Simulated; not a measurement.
Subject: the energy of configuration A over configuration B. The value is E(A) − E(B).

Cell A: a layer of Bi (R-3m), 4 atoms, rectangular cell of 4.58 × 4.85 Å (22.2 Å²), symmetry Pmna, 3.0 Å thick under 16 Å of vacuum, in-plane vectors held at the crystal's; planes from bottom to top: Bi2 × 2; all atoms within 0.5 Å of the crystal's sites, so no reconstruction; spin state with PBE: run without spin, k-point mesh 10×10×1.
```
Bi
1.0
    4.58057     0.00000     0.00000
    0.00000     4.85001     0.00000
    0.00000     0.00000    18.94227
Bi
4
Direct
  0.00000   0.07055   0.42105
  0.50000   0.50199   0.42106
  0.50000   0.57073   0.57894
  0.00000   0.00217   0.57895
```

Cell B: a sheet of composition Bi4 built on Bi (R-3m) (1 0 -1 -2), 4 atoms, all within 0.5 Å of that crystal's sites, rectangular cell of 4.58 × 4.85 Å (22.2 Å²), symmetry Pmn2₁, 3.5 Å thick under 16 Å of vacuum, in-plane vectors held at the crystal's; planes from bottom to top: Bi × 4; spin state with PBE: run without spin, k-point mesh 10×10×1.
```
CELL_PARAMETERS angstrom
      4.58057     0.00000     0.00000
      0.00000     4.85001     0.00000
      0.00000     0.00000    19.44096
ATOMIC_POSITIONS crystal
  Bi 0.00000 0.07414 0.43543
  Bi 0.50000 0.49996 0.40991
  Bi 0.50000 0.57474 0.56456
  Bi 0.00000 0.00042 0.59010
```

Computed with an electronic-structure code (plane waves, PAW), its PAW set soft_1, cutoff 420 eV, 500 eV for r2SCAN. The structures are at rest with PBE, within the held lattices; other levels are single points on them. Neutral cells; Fermi-Dirac smearing of at most 0.10 eV in the solids, energies taken to zero width. The lattices are those relaxed with PBE or held as stated, so at other levels the solids can be strained, which adds to the spread. A dispersion term (D3(BJ), or D4 for r2SCAN) was computed beside these levels and is taken off wherever the name lacks it. Static lattices, no vibrational contributions. The runs are scalar-relativistic, without spin-orbit coupling. Neither cell got a random move, so each kept the symmetry of its start. Cell A thereby kept its inversion centre, which rules out the buckling of cell B, and it relaxed to flat planes, with both atoms of each at one height; cell B is the buckled form without an inversion centre. Positions less symmetric than B's, which may lie lower, weren't tried.

Question: Give the value at the level PBE.

Answer: 0.06 eV for A less B, so B lies lower.

Question: How does the value move with the functional?

Answer: 
```
Method  value (eV)  less PBE
------  ----------  --------
r2SCAN        0.03     -0.03
```

The levels span only 0.03 eV, and both put B lower.

The program is an electronic-structure code.
